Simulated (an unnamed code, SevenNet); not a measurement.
## Lattice parameter a (hexagonal axes) of ZnSnO3 (R-3, No. 148, 10 atoms in the primitive rhombohedral cell; start mp-14628) at several levels of theory

No measured value is used here.

```tsv
level (code)	value (Å)
SevenNet-l3i5	5.375
LDA (unnamed code)	?
PBE (unnamed code)	5.371
PBEsol (unnamed code)	?
PBE-D3(BJ) (unnamed code)	5.342
PBE-D4 (unnamed code)	5.339
```

What belongs in the gaps?


- LDA (unnamed code), value (Å): 5.256
- PBEsol (unnamed code), value (Å): 5.307

SevenNet-l3i5, LDA, PBE, PBEsol, PBE-D3(BJ), PBE-D4: the relaxation could not lower the start's symmetry, so the cell can be a saddle point above a distorted one. The unnamed code's density-functional and Hartree–Fock values are scalar-relativistic unless marked +SOC, with PAW data made under PBE.

Machine-learned potentials (SevenNet-l3i5) are trained on DFT data: a solid inside that data is no test of them.

A start named mp-… is a Materials Project structure, which need not be a measured phase.
